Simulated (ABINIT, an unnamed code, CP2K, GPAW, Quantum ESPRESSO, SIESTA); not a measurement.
## PbO2 (P4_2/mnm, 6 atoms in the cell) computed with different codes at matched settings

Self-consistent single point, at a second geometry (lattice scaled by 0.98). First geometry:

```yaml
crystal:
  lattice:
    - [4.88807, 0.00000, 0.00000]
    - [0.00000, 4.88807, 0.00000]
    - [0.00000, 0.00000, 3.33605]
  atoms:
    - { symbol: Pb, position: [0.00000, 0.00000, 0.00000] }
    - { symbol: Pb, position: [0.50000, 0.50000, 0.50000] }
    - { symbol: O, position: [0.30743, 0.30743, 0.00000] }
    - { symbol: O, position: [0.69257, 0.69257, 0.00000] }
    - { symbol: O, position: [0.19257, 0.80743, 0.50000] }
    - { symbol: O, position: [0.80743, 0.19257, 0.50000] }
```

Shared settings, as the unnamed code writes them: kpoints.mp_grid.grid = 6 6 8; scf.occupations.method = gaussian; scf.occupations.width = 0.136 eV. Potentials and cutoffs stand in the table.

| code | model | ΔF from the first geometry (meV/atom) | pressure (GPa) | largest force (eV/Å) | cutoff |
|---|---|---|---|---|---|
| CP2K | PBE, GPW, DZVP-MOLOPT-SR-GTH basis, GTH-PBE potentials (GTH_POTENTIALS) | 106.2 | 28.38 | 0.152 | grid 450 Ry |
| unnamed code | PBE, default PAW files | 117.0 | 30.99 | 0.412 | default |
| ABINIT | PBE, PAW (JTH v2.0 PBE PAW) | 122.3 | 32.30 | 0.424 | 24 Ha |
| GPAW | PBE, GPAW PAW datasets PBE (gpaw-data 1.0.1) | 108.8 | – | 0.388 | 950 eV |
| Quantum ESPRESSO | PBE, GBRV 1.5 ultrasoft (PBE) pseudopotentials | 113.9 | 30.78 | 0.404 | 40 Ry |
| SIESTA | GGA PBE, numerical atomic orbitals DZP, PseudoDojo PBE standard norm-conserving potentials (rewritten from UPF to PSML) | 145.9 | 38.17 | 0.362 | grid 400 Ry |

For the unnamed code (by 0.5 GPa) and ABINIT (by 0.4 GPa) the energy change implies a higher mean pressure, against the two pressures, than for the other programs: a sign of finite-basis (Pulay) stress.

A dash marks a value that a program does not give, or that is left out as unsure.

No clean gap comes from CP2K, the unnamed code, ABINIT, GPAW, Quantum ESPRESSO and SIESTA: levels at the Fermi energy touch, overlap or are partly filled at this smearing.

On the unnamed code's run: spin-orbit coupling is off.

The spread over the programs that give each value: ΔF from the first geometry within 39.7 meV/atom; pressure within 9.79 GPa; largest force within 0.272 eV/Å.

CP2K and SIESTA use small atom-centred bases, whose incompleteness enters pressures, forces and empty levels differently from a plane-wave cutoff. The unnamed code's pressure is given at a fixed set of plane waves, as the other plane-wave codes print theirs; with its correction for the finite basis it is 31.61 GPa (the shift of 0.61 GPa shows how far the cutoff is from converged). The pressure of GPAW is left out: its cutoff lies under the one at which its stress was checked. In the pressure, CP2K (by 2.62), ABINIT (by 1.30) and SIESTA (by 7.18) lie more than 1 GPa from the median of the plane-wave programs. In the force vectors, CP2K (by 0.258) lies more than 0.08 eV/Å from the median of the plane-wave programs.

The starting cell comes from a database of computed structures (which also holds hypothetical and non-ambient phases and stackings), without a prior relaxation at this level. Its lattice was rescaled by a random factor within 2.5 % of one. For this run, on top of that: lattice scaled by 0.98.

Left out of this page: Elk and FLEUR (not drawn, or without a comparable value).

Keys are those of the unnamed code.
